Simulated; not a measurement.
A working input for Cr (Im-3m, 2 atoms in the cell) (DFT, PBE, plane waves, PAW files):

Input:
```yaml
# Cr
crystal:
  lattice:
    - [2.914866, 0.000000, 0.000000]
    - [0.000000, 2.914866, 0.000000]
    - [0.000000, 0.000000, 2.914866]
  atoms:
    - { symbol: Cr, position_ang: [0.000000, 0.000000, 0.000000], spin: 3.0 }
    - { symbol: Cr, position_ang: [1.457433, 1.457433, 1.457433], spin: 3.0 }
kpoints:
  mp_grid:
    grid: [11, 11, 11]
hamiltonian:
  xc: pbe
  pseudopotentials:
    paw: { folder: ./paw }
    kind: paw
magnetization:
  spin_polarized: true
scf:
  occupations:
    method: gaussian
    width: 0.1 eV
output:
  forces: true
  eigenvalues: true
  stress: true
```

The run converged, with 19 iterations in all over 3 SCF loops: free energy E − TS (on the zero of these files) -6755.4753 eV; Fermi level (on the code's own zero) 17.91 eV; pressure -8.13 GPa; size of the cell's spin moment 0.00 μB, since the run left its ferromagnetic start and ended antiferromagnetic, with site moments of -1.33 and +1.33 μB. Each of these slips is then made, one at a time:

(1)
```diff
-    method: gaussian
-    width: 0.1 eV
+    method: fixed
```

(2)
```diff
-    - { symbol: Cr, position_ang: [0.000000, 0.000000, 0.000000], spin: 3.0 }
-    - { symbol: Cr, position_ang: [1.457433, 1.457433, 1.457433], spin: 3.0 }
+    - { symbol: Cr, position_ang: [0.000000, 0.000000, 0.000000] }
+    - { symbol: Cr, position_ang: [1.457433, 1.457433, 1.457433] }
-magnetization:
-  spin_polarized: true
```

Task: How does each altered input end?

Result: 
(1) Fixed occupations in a spin-polarised run with a free moment. The program stopped before any SCF iteration.
```
Error: inconsistent input (scf.occupations.method, magnetization): a σ = 0 step fill (method: fixed, or a smearing width below the step floor) with no hard lock on the total moment puts the same N_el/2 bands in each spin channel, which gives a total moment of zero, but the starting moments sum to +6.0000 μB; make the starting moments (crystal.atoms [...]
```

(2) No spin polarisation for a cell with magnetic atoms. The run converged in 8 iterations without an error; against the sound input the free energy goes up by 39.6 meV/atom and the pressure goes from -8.13 to -15.60 GPa.

The starting cell comes from a database of computed structures (which also holds hypothetical and non-ambient phases and stackings), without a prior relaxation at this level. Its lattice was rescaled by a random factor within 2.5 % of one. The program's own search went on from the first solution to a lower state. The program warned that a starting moment was not kept. In the base run, with a pressure of about -8 GPa the cell is away from its equilibrium volume at this level. The program's pressure includes its estimate of the finite-basis (Pulay) stress.

Left out of this page: 4 runs of the series outside the window shown, repeating another row's setting, or not comparable; 1 run of the series stopped by limits of time or memory.
